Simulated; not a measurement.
Output of an unnamed-code run (abridged):

```
WARN basis.ecutwfc = 420 eV, the default
WARN dft: RAYON_NUM_THREADS=1 ignored (pool sized by the plan → 1); use --threads N
Pseudopotentials: kind: paw
Pseudopotential: Re, paw, valence charge 15
Crystal: 2 atoms, lattice volume = 29.627 Å³
Basis set: ecut = 420 eV, 579 PW (Γ), exchange–correlation on 40×40×60 points (8 copies of the dense FFT grid, shifted against one another)
Bands: 19, of which v1, the nominal top of the filled ones, is band 15 counted from 1 (14 counted from 0)
Symmetry: 2 space group operations
Space group: P-1 (ITA 2), of the structure as read, at distance tolerance 3.1e-5 Å
k-points: 363 of 726
PAW frozen core: Re, regenerated for the run's functional, and the local potential with it
Initial density: superposition of atomic densities (neutral atoms: chi_scale 0, normalization atom), corrected by the library's trained network
Initial wavefunctions: pseudopotential atomic-orbital guess
Eigensolver: davidson
Functional: x = pbesol(κ = 0.804, μ = 0.12345679012345678), c = pbesol(β = 0.046)
SCF iter   1: F=—  HF=-21474.467402 eV  |F-HF|=—  |Δ(HF+E_count)|=         —  Δρ=9.34e-3  dr2=1.27e-2  ethr=1.77e-3  ⟨swp⟩=5.1  Hψ=30373  notcnv=0
all-band conjugate gradients solve this SCF's bands
preconditioner: auto → none
SCF iter   2: F=—  HF=-21474.467471 eV  |F-HF|=—  |Δ(HF+E_count)|=   6.87e-5  S|Δr|=    0.00e0  Δρ=5.46e-3  dr2=4.81e-3  ethr=4.25e-5  ⟨swp⟩=1.1  Hψ=9885  notcnv=0
SCF iter   3: F=—  HF=-21474.467281 eV  |F-HF|=—  |Δ(HF+E_count)|=   1.91e-4  S|Δr|=    0.00e0  Δρ=3.56e-4  dr2=4.70e-5  ethr=1.60e-5  ⟨swp⟩=2.0  Hψ=9419  notcnv=0
SCF iter   4: F=—  HF=-21474.467283 eV  |F-HF|=—  |Δ(HF+E_count)|=   2.81e-6  S|Δr|=    0.00e0  Δρ=1.65e-4  dr2=2.57e-5  ethr=1.57e-7  ⟨swp⟩=2.0  Hψ=11738  notcnv=0
SCF iter   5: F=—  HF=-21474.467278 eV  |F-HF|=—  |Δ(HF+E_count)|=   5.82e-6  S|Δr|=    0.00e0  Δρ=6.25e-5  dr2=2.02e-6  ethr=8.58e-8  ⟨swp⟩=2.0  Hψ=9414  notcnv=0
SCF iter   6: F=—  HF=-21474.467277 eV  |F-HF|=—  |Δ(HF+E_count)|=   5.24e-7  S|Δr|=    0.00e0  Δρ=1.83e-5  dr2=1.65e-7  ethr=6.73e-9  ⟨swp⟩=2.0  Hψ=9363  notcnv=0
SCF iter   7: F=-21474.467277 eV  HF=-21474.467277 eV  |F-HF|=2.64e-9  |Δ(HF+E_count)|=   4.22e-8  S|Δr|=    0.00e0  Δρ=2.99e-6  dr2=3.34e-9  ethr=3.33e-10  ⟨swp⟩=4.0  Hψ=21933  notcnv=0
SCF 1 converged in 7 iterations: F = -21474.467277 eV  dr2 = 3.34e-9
SCF converged after 7 iterations
Stability not checked (fill_not_monotonic)
Free energy (F): -21474.467277 eV
Harris-Foulkes:  -21474.467277 eV  (|F-HF|=2.64e-9)
Internal energy: -21474.474323 eV  (E = F + TS)
E sigma→0 (E₀):  -21474.469038 eV
Entropy (-TS):   0.007046 eV (3.523 meV/atom)
Fermi energy:    23.583586 eV
Step filling:    the computed levels leave a gap of 0.0014 eV = 0.0 smearing widths
--- Per-component energies (eV) ---
  E_band       = -153.244315
  E_kinetic    = 1082.434404
  E_local      = -1541.137078  (includes V_loc(G=0)·N_el)
  E_nonlocal   = 101.733938
  E_hartree    = 551.478838
  E_xc         = -802.548909
  E_vxc        = -608.163409  (∫ρ·V_xc dr)
  E_paw        = -17061.820150  (= ΣΔE_a)
  E_vpaw       = -291.068197  (= ΣTr[D̂ρ^β])
  E_aug_tail   = -0.000150  (compensation charges beyond the density's cutoff)
  E_ewald      = -3805.081739
  E_core_change = 0.466523  (= ΣΔE_core)
  E_smearing   = 0.007046  (= −TS)
  E_closure    = -0.000000  (closes the sum)
  Σ components = -21474.467277   (vs F -21474.467277, Δ=0.00e0)
--- Forces (eV/Å), atoms counted from 1 ---
  atom   1  Re     0.12748564    -0.35231862    -0.39748692
  atom   2  Re    -0.12748564     0.35231862     0.39748692
  max |Σ_I F_I| component: 0.00e0 eV/Å
--- Stress (GPa, compression-positive) ---
       -6.296866       0.713000      -0.453445
        0.713000      -4.384734       1.557231
       -0.453445       1.557230      -5.720419
  P = ⅓ Tr σ = -5.4673 GPa (-54.673 kbar)
  The stress holds the Pulay correction. Without it, at fixed plane waves, as pw.x and ABINIT print it: P = -5.6169 GPa
--- Band table (eV; the first three rows and the last of 363) ---
  k-point 0: bands = ["-56.1188", "-55.9996", "-18.5910", "-17.6529", "-17.5932", "-17.4638", "-17.4290", "-17.3992", "14.1317", "17.2654", "21.4368", "22.2507", "22.2941", "22.5488", "22.9135", "23.3897", "23.6649", "24.1662", "26.8850"]
  k-point 1: bands = ["-56.1051", "-56.0136", "-18.4542", "-17.6548", "-17.5812", "-17.5561", "-17.4543", "-17.4454", "14.7499", "17.2478", "21.3767", "21.6366", "21.8964", "22.0451", "22.5845", "22.9400", "24.4775", "24.8339", "26.9120"]
  k-point 2: bands = ["-56.0846", "-56.0343", "-18.2308", "-17.8473", "-17.5657", "-17.5455", "-17.4956", "-17.4781", "15.8009", "16.8370", "20.6991", "21.3627", "21.7690", "21.9955", "22.1909", "22.3009", "25.5301", "25.7720", "26.6187"]
  k-point 362: bands = ["-56.0019", "-55.9793", "-18.5753", "-18.5049", "-17.8098", "-17.7674", "-17.6684", "-17.6318", "17.2072", "17.7071", "19.2779", "19.8691", "23.2271", "23.6641", "24.9077", "25.0832", "27.8459", "27.8559", "27.9987"]
```

The structure:

```
CELL_PARAMETERS angstrom
      2.76534     0.00000     0.00000
     -1.38267     2.39486     0.00000
      0.00000     0.00000     4.47358
ATOMIC_POSITIONS crystal
  Re 0.33570 0.68092 0.25982
  Re 0.66430 0.31908 0.74018
```

### Question
Write an input that gives this output.

### Answer
Other spellings and defaults could give the same log, and not every line can be read from it. The input that was run (DFT, PBEsol, plane waves, default PAW files made with PBE):

Unnamed-code input:
```yaml
crystal:
  lattice:
    - [2.76534000, 0.00000000, 0.00000000]
    - [-1.38267000, 2.39485500, 0.00000000]
    - [0.00000000, 0.00000000, 4.47358000]
  atoms:
    - { symbol: Re, position: [0.33570100, 0.68091700, 0.25981900] }
    - { symbol: Re, position: [0.66429900, 0.31908300, 0.74018100] }
kpoints:
  mp_grid: { grid: [11, 11, 6], shift: [0.5, 0.5, 0.5] }
hamiltonian:
  xc: pbesol
  pseudopotentials: { kind: paw }
scf:
  occupations: { method: methfessel_paxton, width: 0.02 Ry }
output:
  forces: true
  eigenvalues: true
  stress: true
```

The starting cell comes from a database of computed structures (which also holds hypothetical and non-ambient phases and stackings), without a prior relaxation at this level. Its atoms were displaced at random from the sites of space group no. 194. Spin-orbit coupling is off. Spin polarisation is off. With a pressure of about -5 GPa the cell is away from its equilibrium volume at this level. The unnamed code's pressure includes its estimate of the finite-basis (Pulay) stress.

The unnamed code is a program for electronic structure.
